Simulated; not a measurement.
**Response to strain in HgSe**

The reference is HgSe in the zinc blende structure (space group F-43m, No. 216; a = 6.260 Å). Axes: x, y, z lie along the cube axes.

Strains are applied to the cell and any free atomic positions relax; under biaxial strain the out-of-plane vector relaxes too.

Level of theory: plane-wave PAW DFT at the PBE level (unnamed code 420 eV), spin-orbit coupling left out.

Notes on the quantities. energy relative to the base: free energy F; pressure: mean of the normal stresses, compression positive.

```json
[
 {"variant": "base", "energy relative to the base": "0 meV/atom", "pressure": "0.0 GPa", "shortest interatomic distance": "5.122 bohr"},
 {"variant": "biaxial strain −2.50 %, plane normal [111], relaxed out of plane", "energy relative to the base": "+9.2 meV/atom", "pressure": "1.3 GPa", "shortest interatomic distance": "5.076 bohr"},
 {"variant": "biaxial strain −2.08 %, plane normal [111], relaxed out of plane", "energy relative to the base": "+6.4 meV/atom", "pressure": "1.1 GPa", "shortest interatomic distance": "5.082 bohr"},
 {"variant": "biaxial strain −1.67 %, plane normal [111], relaxed out of plane", "energy relative to the base": "+4.1 meV/atom", "pressure": "0.9 GPa", "shortest interatomic distance": "5.089 bohr"},
 {"variant": "biaxial strain −0.42 %, plane normal [111], relaxed out of plane", "energy relative to the base": "+0.3 meV/atom", "pressure": "0.2 GPa", "shortest interatomic distance": "5.113 bohr"},
 {"variant": "biaxial strain +0.42 %, plane normal [111], relaxed out of plane", "energy relative to the base": "+0.3 meV/atom", "pressure": "-0.2 GPa", "shortest interatomic distance": "5.127 bohr"},
 {"variant": "biaxial strain +1.25 %, plane normal [111], relaxed out of plane", "energy relative to the base": "+2.3 meV/atom", "pressure": "-0.6 GPa", "shortest interatomic distance": "5.133 bohr"},
 {"variant": "biaxial strain +1.67 %, plane normal [111], relaxed out of plane", "energy relative to the base": "+4.0 meV/atom", "pressure": "-0.8 GPa", "shortest interatomic distance": "5.135 bohr"},
 {"variant": "biaxial strain +2.08 %, plane normal [111], relaxed out of plane", "energy relative to the base": "+6.2 meV/atom", "pressure": "-1.0 GPa", "shortest interatomic distance": "5.136 bohr"},
 {"variant": "biaxial strain +2.50 %, plane normal [111], relaxed out of plane", "energy relative to the base": "+8.9 meV/atom", "pressure": "-1.2 GPa", "shortest interatomic distance": "5.135 bohr"}
]
```

Whether these cells are dynamically stable was not tested. The final runs are not spin-polarised.
